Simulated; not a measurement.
```xyz
48
Lattice="3.8873 0.0000 0.0000 -1.9436 3.3665 0.0000 0.0000 0.0000 76.5167" Properties=species:S:1:pos:R:3 pbc="T T T"
Ga     0.0000     0.0000     0.0045
P      0.0000     0.0000     2.4000
Ga     0.0000     4.4887     3.1982
P      0.0000     4.4887     5.5802
Ga     0.0000     2.2443     6.3770
P      0.0000     2.2443     8.7606
Ga     0.0000     0.0000     9.5575
P      0.0000     0.0000    11.9401
Ga     0.0000     4.4887    12.7419
P      0.0000     4.4887    15.1364
Ga     0.0000     0.0000    15.9393
P      0.0000     0.0000    18.3319
Ga     0.0000     4.4887    19.1352
P      0.0000     4.4887    21.5293
Ga     0.0000     0.0000    22.3274
P      0.0000     0.0000    24.7085
Ga     0.0000     2.2443    25.5100
P      0.0000     2.2443    27.9056
Ga     0.0000     0.0000    28.7037
P      0.0000     0.0000    31.0858
Ga     0.0000     4.4887    31.8826
P      0.0000     4.4887    34.2662
Ga     0.0000     2.2443    35.0631
P      0.0000     2.2443    37.4457
Ga     0.0000     0.0000    38.2474
P      0.0000     0.0000    40.6419
Ga     0.0000     2.2443    41.4449
P      0.0000     2.2443    43.8375
Ga     0.0000     0.0000    44.6408
P      0.0000     0.0000    47.0349
Ga     0.0000     2.2443    47.8330
P      0.0000     2.2443    50.2141
Ga     0.0000     4.4887    51.0156
P      0.0000     4.4887    53.4111
Ga     0.0000     2.2443    54.2093
P      0.0000     2.2443    56.5913
Ga     0.0000     0.0000    57.3881
P      0.0000     0.0000    59.7717
Ga     0.0000     4.4887    60.5686
P      0.0000     4.4887    62.9512
Ga     0.0000     2.2443    63.7530
P      0.0000     2.2443    66.1475
Ga     0.0000     4.4887    66.9505
P      0.0000     4.4887    69.3430
Ga     0.0000     2.2443    70.1463
P      0.0000     2.2443    72.5405
Ga     0.0000     4.4887    73.3386
P      0.0000     4.4887    75.7196
```

Level of theory: PBE (plane waves to 420 eV, PAW). Scalar-relativistic, without spin–orbit coupling; PBE gaps are too small against experiment. Its k-point mesh 9×9×1, Fermi–Dirac width 0.01 eV.

### Question
Which polytype is this, and how does it compare with the cubic form?

### Answer
GaP 24R (hccchhhc), stacking ACBACACABACBABABCBACBCBC, hexagonality 50 %, space group R3m (a stacking that need not occur in nature); +4.4 meV/atom against 3C, layer spacing over a = 0.8202 (ideal 0.8165).
